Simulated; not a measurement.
Base system: HgSe in the zinc blende structure (space group F-43m, No. 216; a = 6.1328 Å). Axes: x, y, z lie along the cube axes.

Structures relaxed with PBEsol, spin-orbit coupling left out.

Base:

Simulated powder pattern, Cu Kα, λ = 1.54184 Å (kinematic, ideal powder, no thermal factors, no anomalous dispersion; the 8 strongest lines at most, above 2 %, up to 2θ = 90°):

```
2θ (°)  I/Imax (%)    hkl
------  ----------  -----
25.15          100  (111)
29.12           16  (200)
41.65           68  (220)
49.28           50  (311)
60.37           11  (400)
66.45           21  (331)
76.02           24  (422)
81.56           16  (333)
```

After one change:

Simulated powder pattern, Cu Kα, λ = 1.54184 Å (kinematic, ideal powder, no thermal factors, no anomalous dispersion; the 8 strongest lines at most, above 2 %, up to 2θ = 90°):

```json
[
 {"2θ (°)": "24.91", "I/Imax (%)": "100"},
 {"2θ (°)": "29.12", "I/Imax (%)": "10"},
 {"2θ (°)": "41.02", "I/Imax (%)": "46"},
 {"2θ (°)": "41.65", "I/Imax (%)": "22"},
 {"2θ (°)": "48.03", "I/Imax (%)": "17"},
 {"2θ (°)": "49.14", "I/Imax (%)": "33"},
 {"2θ (°)": "65.43", "I/Imax (%)": "14"},
 {"2θ (°)": "75.59", "I/Imax (%)": "16"}
]
```

Q: Which change produced these results?
A) uniaxial strain ε_zz = +2.00 %
B) uniaxial strain ε_zz = +1.50 %
C) uniaxial strain ε_zz = −2.00 %
D) uniaxial strain ε_zz = +3.00 %

A: D, uniaxial strain ε_zz = +3.00 %. Its volume per atom is 29.70 Å³ against 28.83 Å³, and its space group is I-4m2 (No. 119).

Stability against distortions was not tested. All final runs are without spin polarisation.
